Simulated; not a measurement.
## What a tighter setting buys: kpoints.mp_grid.grid, Ga2O3 (P1, 10 atoms in the cell)

Cell: a = 5.3317 Å, b = 5.3317 Å, c = 5.3317 Å, α = 55.89°, β = 55.89°, γ = 55.89°.

Method: PBE0, PAW files made with PBE (plane waves).

Base settings: basis.ecutwfc = 420 eV; kpoints.mp_grid.grid = 3 3 3; hamiltonian.xc = pbe0; hamiltonian.pseudopotentials = {kind: paw} (the program's default PAW files); scf.occupations.method = fixed.

Misses are taken against the tightest run, 4 4 4, which need not be fully converged itself. The energy is the free energy per atom.

Core times come from one kind of shared machine and are given to one figure; runs under 30 s give none.

The starting cell comes from a database of computed structures (which also holds hypothetical and non-ambient phases and stackings), without a prior relaxation at this level. Its atoms were displaced at random from the sites of space group no. 167. The program's pressure includes its estimate of the finite-basis (Pulay) stress.

| kpoints.mp_grid.grid | energy less reference (meV/atom) | pressure less reference (GPa) | largest difference in the force on any atom (eV/Å) | core time / reference (rough) |
|---|---|---|---|---|
| 1 1 1 | 208.61 | -3.09 | 0.457 | – |
| 2 2 2 | 8.08 | -0.24 | 0.049 | 0.1 |
| 3 3 3 | 0.40 | -0.03 | 0.001 | 0.4 |
| 4 4 4 | 0.00 | 0.00 | 0.000 | 1 |

Coarsest setting among those run that, with all tighter ones, holds the energy within 20 meV/atom of the reference: 2 2 2, off by 8.1 meV/atom; it needs about 0.1 of the reference's time.

Coarsest setting among those run that, with all tighter ones, holds the energy within 1 meV/atom of the reference: 3 3 3, off by 0.40 meV/atom; it needs about 0.4 of the reference's time.

The step from 2 2 2 to 3 3 3: it takes the miss in the energy from 8.1 to 0.40 meV/atom, for roughly 2 times the time.

Keys are those of the program.
